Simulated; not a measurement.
GeTe (R3m), r2SCAN with spin-orbit coupling, rigid bands run with an electronic-structure code. Band gap 0.47 eV, N_c = 1.52e19 cm⁻³ and N_v = 2.40e19 cm⁻³ at 300 K, conductivity masses along y (a = (2.09, 1.21, 3.69) Å; b = (-2.09, 1.21, 3.69) Å; c = (0.00, -2.42, 3.69) Å) of 0.334 mₑ (electrons) and 0.195 mₑ (holes). Take k_BT = 0.02585 eV.

Question: A film of it is 5 nm thick, with its normal along the direction named. Estimate the confinement energies in an infinite well.

Answer: ħ²π²/(2m t²) = 0.376 eV·nm²/(m/mₑ × t²) gives 45.0 meV for electrons and 77.1 meV for holes, so the gap would widen to about 0.59 eV. Finite barriers and nonparabolic bands lower this, and with several valleys or bands the heaviest mass along the normal sets the lowest level, not this average.

Question: What built-in voltage has an abrupt junction with N_A = 1e17 and N_D = 1e17 cm⁻³, all dopants ionised?

Answer: V_bi = E_g/e − (k_BT/e) ln(N_c N_v/(N_A N_D)) = 0.47 − 0.02585 × 10.50 = 0.20 V, for the computed gap.

Question: Find the intrinsic carrier density and the intrinsic Fermi level.

Answer: n_i = √(N_c N_v) exp(−E_g/2k_BT) = 1.91e19 × exp(−9.09) = 2.2e15 cm⁻³. The level lies (k_BT/2) ln(N_v/N_c) = 6 meV from mid-gap (positive towards the conduction band). Each 0.1 eV added to the gap lowers n_i by a factor of 6.9.

Rigid bands with the computed gap; masses take one relaxation time for all states.
